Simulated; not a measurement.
## Worked example: self-consistent single point of MoSe2 (R3m, 3 atoms in the cell) in the unnamed code

Method: r2SCAN, default PAW files made with PBE (plane waves; the unnamed code).

Input:

Unnamed-code input:
```yaml
# MoSe2
crystal:
  lattice:
    - [1.665785, 0.961741, 6.449673]
    - [-1.665785, 0.961741, 6.449673]
    - [0.000000, -1.923483, 6.449673]
  atoms:
    - { symbol: Mo, position_ang: [0.000000, 0.000000, 0.000000] }
    - { symbol: Se, position_ang: [0.000000, -0.000001, 14.556267] }
    - { symbol: Se, position_ang: [-0.000000, -0.000001, 11.241780] }
basis:
  ecutwfc: 36.7 Ry
kpoints:
  mp_grid: { grid: [9, 9, 9] }
hamiltonian:
  xc: r2scan
  pseudopotentials: { kind: paw }
scf:
  occupations: { method: cold, width: 0.0147 Ry }
output:
  forces: true
  eigenvalues: true
  stress: true
```

Output, abridged:

```
WARN basis.ecutwfc = 499.3289376138798 eV is below the records' recommended cutoff, and the density's cutoff is lower with it unless basis.ecutrho_ratio is …
WARN dft: RAYON_NUM_THREADS=1 ignored (pool sized by the plan → 1); use --threads N
basis.fft_grid_basis auto: the FFT boxes are laid along the combinations [[1, 0, -1], [0, 1, -1], [0, 0, 1]] of the cell's own vectors, 3.332, 3.332 and 6.730 …
Pseudopotentials: kind: paw
Pseudopotential: Mo, paw, valence charge 14
Pseudopotential: Se, paw, valence charge 16
Crystal: 3 atoms, lattice volume = 61.996 Å³
Basis set: ecut = 499.3289376138798 eV, 1529 PW (Γ), FFT grids on a1−a3, a2−a3, a3, exchange–correlation on 100×100×200 points (64 copies of the dense FFT grid, shifted against one another)
Bands: 28, of which v1, the nominal top of the filled ones, is band 23 counted from 1 (22 counted from 0)
Symmetry: 6 space group operations
Space group: R3m (ITA 160), of the structure as read, at distance tolerance 4.0e-5 Å
k-points: 85 of 729 (time reversal used)
PAW frozen core: Mo, regenerated for the run's functional
PAW frozen core: Se, regenerated for the run's functional
Initial density: superposition of atomic densities (neutral atoms: chi_scale 0, normalization atom), corrected by the library's trained network
Initial wavefunctions: pseudopotential atomic-orbital guess
Eigensolver: davidson
Functional: x = r2scan, c = r2scan; τ floored in thin density (d = 2e-4 eV/Å³)
SCF iter   1: F=—  HF=-15926.063298 eV  |F-HF|=—  |Δ(HF+E_count)|=         —  Δρ=1.31e-2  dr2=2.46e-1  dr2_τ=3.49e-2  ethr=1.77e-3  ⟨swp⟩=5.1  Hψ=9218  notcnv=0
all-band conjugate gradients solve this SCF's bands
preconditioner: auto → Resta (q_TF=auto, 2.596 Å⁻¹)
SCF iter   2: F=—  HF=-15926.074377 eV  |F-HF|=—  |Δ(HF+E_count)|=   1.13e-2  S|Δr|=   5.73e-4  Δρ=5.88e-3  dr2=2.87e-2  dr2_τ=1.30e-2  ethr=5.35e-4  ⟨swp⟩=2.6  Hψ=4154  notcnv=0  defer=52
SCF iter   3: F=—  HF=-15926.073643 eV  |F-HF|=—  |Δ(HF+E_count)|=   8.41e-4  S|Δr|=   2.72e-4  Δρ=2.98e-3  dr2=2.35e-3  dr2_τ=1.47e-4  ethr=6.24e-5  ⟨swp⟩=2.1  Hψ=2700  notcnv=0  defer=52
SCF iter   4: F=—  HF=-15926.075935 eV  |F-HF|=—  |Δ(HF+E_count)|=   2.31e-3  S|Δr|=   5.62e-5  Δρ=3.46e-4  dr2=1.20e-4  dr2_τ=1.19e-5  ethr=5.11e-6  ⟨swp⟩=2.0  Hψ=3348  notcnv=0  defer=52
SCF iter   5: F=—  HF=-15926.075906 eV  |F-HF|=—  |Δ(HF+E_count)|=   3.25e-5  S|Δr|=   8.75e-6  Δρ=1.14e-4  dr2=8.85e-6  dr2_τ=3.04e-7  ethr=2.61e-7  ⟨swp⟩=2.0  Hψ=4198  notcnv=0  defer=52
SCF iter   6: F=—  HF=-15926.075910 eV  |F-HF|=—  |Δ(HF+E_count)|=   3.49e-6  S|Δr|=   1.37e-6  Δρ=3.98e-5  dr2=1.45e-6  dr2_τ=8.24e-8  ethr=1.92e-8  ⟨swp⟩=2.3  Hψ=3310  notcnv=0  defer=52
SCF iter   7: F=-15926.075910 eV  HF=-15926.075910 eV  |F-HF|=2.13e-8  |Δ(HF+E_count)|=   6.72e-7  S|Δr|=   1.69e-6  Δρ=9.53e-6  dr2=8.74e-8  dr2_τ=2.01e-9  ethr=2.17e-10  ⟨swp⟩=6.1  Hψ=10563  notcnv=0
Mixer restart at iter 7: flushing history
SCF iter   8: F=—  HF=-15926.076243 eV  |F-HF|=—  |Δ(HF+E_count)|=         —  Δρ=2.74e-6  dr2=7.13e-9  dr2_τ=3.70e-10  ethr=1.90e-10  ⟨swp⟩=2.0  Hψ=4200  notcnv=0
SCF iter   9: F=-15926.076243 eV  HF=-15926.076243 eV  |F-HF|=6.50e-9  |Δ(HF+E_count)|=   1.26e-9  S|Δr|=  6.55e-10  Δρ=1.73e-6  dr2=3.82e-9  dr2_τ=2.79e-10  ethr=1.55e-11  ⟨swp⟩=4.1  Hψ=6991  notcnv=0
SCF 1 converged in 9 iterations: F = -15926.076243 eV  dr2 = 3.82e-9
SCF converged after 9 iterations
Stability not checked (fill_not_monotonic)
Free energy (F): -15926.076243 eV
F+E_penalty+E_count: -15926.076244 eV  (lagrangian_ev)
Harris-Foulkes:  -15926.076243 eV  (|F-HF|=6.50e-9)
Internal energy: -15926.076243 eV  (E = F + TS)
E sigma→0 (E₀):  -15926.076243 eV
Entropy (-TS):   0.000000 eV (0.000 meV/atom)
Fermi energy:    12.524466 eV
Smearing:        width narrowed from 0.2000 eV (input) to 0.1460 eV after iteration 7, whose occupations did not sum to the number of electrons (Fermi level in …
Step filling:    the computed levels leave a gap of 1.0013 eV = 6.9 smearing widths
--- Per-component energies (eV) ---
  E_band       = -872.085629
  E_kinetic    = 677.960649
  E_local      = -5964.571038  (includes V_loc(G=0)·N_el)
  E_nonlocal   = -1047.447939
  E_hartree    = 2817.098726
  E_xc         = -375.586032
  E_vxc        = -468.154613  (∫ρ·V_xc dr)
  E_paw        = -7067.535909  (= ΣΔE_a)
  E_vpaw       = 268.737914  (= ΣTr[D̂ρ^β])
  E_aug_tail   = -0.000415  (compensation charges beyond the density's cutoff)
  E_vtau       = 27.192341  (kinetic-family band-sum trace: ∫τ·v_τ [+ j·A + Jᵃ·Aᵃ] dr)
  E_ewald      = -4962.243541
  E_core_change = -3.750744  (= ΣΔE_core)
  E_smearing   = 0.000000  (= −TS)
  E_closure    = 0.000000  (closes the sum)
  E_count      = -0.000001  (occupations off the electron count; not in F)
  Σ components = -15926.076243   (vs F -15926.076243, Δ=0.00e0)
--- Forces (eV/Å), atoms counted from 1 ---
  atom   1  Mo     0.00000000    -0.00000000     0.01192988
  atom   2  Se    -0.00000000     0.00000001    -0.23433062
  atom   3  Se     0.00000000    -0.00000001     0.22238248
  max |Σ_I F_I| component: 1.83e-5 eV/Å
--- Stress (GPa, compression-positive) ---
       -0.658455       0.000000       0.000000
        0.000000      -0.658455      -0.000000
        0.000000      -0.000000       0.085486
  P = ⅓ Tr σ = -0.4105 GPa (-4.105 kbar)
  The stress holds the Pulay correction. Without it, at fixed plane waves, as pw.x and ABINIT print it: P = -0.4368 GPa
--- Band table (eV; the first three rows and the last of 85) ---
  k-point 0: bands = ["-51.3485", "-36.7563", "-36.7563", "-36.7542", "-36.7542", "-36.7204", "-36.7204", "-36.7167", "-36.7167", "-36.7051", "-36.7000", "-24.7404", "-24.5903", "-24.5903", "-3.4603", "-2.0120", "5.2775", "9.1610", "9.1610", [...]
  k-point 1: bands = ["-51.3459", "-36.7562", "-36.7558", "-36.7542", "-36.7537", "-36.7206", "-36.7205", "-36.7168", "-36.7167", "-36.7049", "-36.6997", "-24.7338", "-24.6201", "-24.5971", "-3.2876", "-1.9372", "5.4934", "8.7478", "9.3295", [...]
  k-point 2: bands = ["-51.3394", "-36.7562", "-36.7545", "-36.7541", "-36.7524", "-36.7209", "-36.7207", "-36.7172", "-36.7169", "-36.7043", "-36.6991", "-24.7170", "-24.6948", "-24.6141", "-2.8122", "-1.7327", "6.0106", "7.8344", "8.5085", [...]
  k-point 84: bands = ["-51.3459", "-36.7562", "-36.7558", "-36.7542", "-36.7537", "-36.7206", "-36.7206", "-36.7168", "-36.7166", "-36.7048", "-36.6999", "-24.7339", "-24.6201", "-24.5971", "-3.0030", "-2.3546", "6.6352", "8.2823", "8.7140", [...]
```

The run converged in 9 iterations.

The starting cell was generated: these elements placed on a structure prototype, without a prior relaxation; it need not be a known phase or ordering of this composition. The unnamed code's pressure includes its estimate of the finite-basis (Pulay) stress. The cutoff lies below the one recommended for these files.
